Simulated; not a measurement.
A stack in vacuum: AlN-ML (1×1) on BP-ML (1×1), started at parallel, no shift (BP-ML is planar boron phosphide; facing Al atop B and N atop P, held by symmetry; BP-ML and AlN-ML a predicted or substrate-bound sheet, here free; layers strained to one cell).

Methods: PBE+D3(BJ) (plane waves to 420 eV, PAW); HSE06 (plane waves to 420 eV, PAW). Geometries and values that name no level are of the first. Scalar-relativistic, without spin–orbit coupling; PBE gaps are too small against experiment. Its k-point mesh 12×12×1, Fermi–Dirac width 0.01 eV. HSE06 ran on meshes of its own (9×9×1); its edges and gaps are taken over the mesh and over extra points off it, mostly where PBE has its edges. A dipole correction is on.

Predict its spacing, binding, gap and band alignment.


- gap between facing atomic planes = 3.70 Å
- step of the vacuum level across the stack (top less bottom) = +0.08 eV
- in-plane strain of AlN-ML against the same sheet relaxed alone = +2.7 %
- interaction energy of the frozen layers = -15.3 meV/Å²
- interaction energy without the D3 term at this geometry = +2.8 meV/Å²
- PBE gap over the mesh and listed points off it = 0.48 eV, direct
- valence and conduction edges under the vacuum level of the lower face = 4.85 and 4.37 eV
- HSE06 gap at the same geometry = 0.98 eV
- valence and conduction offsets, upper less lower, from the shift of the potential inside the sheets = -0.12 and +1.64 eV
- pair of offsets from the separate layers' vacuum levels = -0.17 and +1.59 eV
- alignment = type I (straddling)
